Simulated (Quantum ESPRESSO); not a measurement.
**Several settings converged on the (001) slab of SrO (cut from a parent of space group no. 225; 4 atoms in the cell)**

```xyz
4
Lattice="3.6304 0.0000 0.0000 -3.6304 3.6304 0.0000 0.0000 0.0000 16.5672" Properties=species:S:1:pos:R:3 pbc="T T T"
O     -1.8152     1.8152     9.5672
O      0.0000     0.0000     7.0000
Sr     0.0000     0.0000     9.5672
Sr    -1.8152     1.8152     7.0000
```

Base method: PBEsol, GBRV 1.5 ultrasoft (PBESOL) pseudopotentials (plane waves; Quantum ESPRESSO).

Base settings: ecutwfc = 40 Ry; ecutrho = 200 Ry; occupations = smearing; smearing = fermi-dirac; degauss = 0.0036749 Ry; potentials = {O: o_pbesol_v1.2.uspp.F.UPF, Sr: sr_pbesol_v1.uspp.F.UPF}; K_POINTS = automatic 4 4 1 0 0 0; conv_thr = 1e-09 Ry; mixing_beta = 0.4.

The count of work is k-points × plane waves × bands × iterations; it is no time. 

**The vacuum**

The mesh stays at the base's, so the ladder's end is converged at best in this setting alone.

Only quantities that move along the ladder and can be compared are tabulated.

```csv
vacuum between outermost atoms (Å),free energy less the last step's (meV/atom),largest difference of a force vector from the last step's (eV/Å),gap on the mesh (eV),count of work / last
3.0,172.32,0.727,2.946,0.15
5.0,27.27,0.105,1.942,0.22
7.0,3.15,0.021,2.075,0.27
10.0,0.08,0.001,2.337,0.33
14.0,-0.01,0.000,2.435,0.51
20.0,0.00,0.000,2.457,0.69
30.0,0.00,0.000,2.460,1.0
```

Smallest vacuum between outermost atoms (Å) that holds the forces within 0.01 eV/Å of the last step, with all finer ones: 10.0, at 0.33 of the last step's count of work; the step before is off by 0.021 eV/Å.

Smallest vacuum between outermost atoms (Å) that holds the free energy within 5 meV/atom of the last step, with all finer ones: 7.0, at 0.27 of the last step's count of work; the step before is off by 27 meV/atom.

Smallest vacuum between outermost atoms (Å) that holds the gap on the mesh within 0.01 eV of the last step, with all finer ones: 20.0; the step before is off by 0.025 eV.

**The plane-wave cutoff**

Moved along: ecutrho.

The mesh stays at the base's, so the ladder's end is converged at best in this setting alone.

Only quantities that move along the ladder and can be compared are tabulated.

```tsv
ecutwfc	free energy less the last step's (meV/atom)	largest difference of a force vector from the last step's (eV/Å)	gap on the mesh (eV)	count of work / last
20 Ry	1507.61	0.055	2.213	0.14
24 Ry	475.37	0.007	2.266	0.18
28 Ry	136.85	0.008	2.354	0.23
34 Ry	16.92	0.001	2.390	0.28
40 Ry	5.90	0.000	2.435	0.42
48 Ry	4.16	0.001	2.402	0.46
80 Ry	0.00	0.000	2.447	1.0
```

Coarsest ecutwfc that holds the free energy within 5 meV/atom: not settled: the last two steps still differ by 4.2 meV/atom, over half the tolerance, so the ladder does not show it.

Coarsest ecutwfc that holds the forces within 0.005 eV/Å of the last step, with all finer ones: 34 Ry, at 0.28 of the last step's count of work; the step before is off by 0.008 eV/Å.

Coarsest ecutwfc that holds the gap on the mesh within 0.05 eV: not settled: the last two steps still differ by 0.045 eV, over half the tolerance, so the ladder does not show it.

On the base run: the starting cell has typed, rounded lattice constants, without a prior relaxation at this level. The slab is cut from that crystal, and its faces are unrelaxed. Its lattice was rescaled by up to half a per cent. Spin polarisation is off, though cut faces can carry moments; a gap of a slab can lie between surface states.

Left out of this page: 1 run of the series outside the window shown, repeating another row's setting, or not comparable.
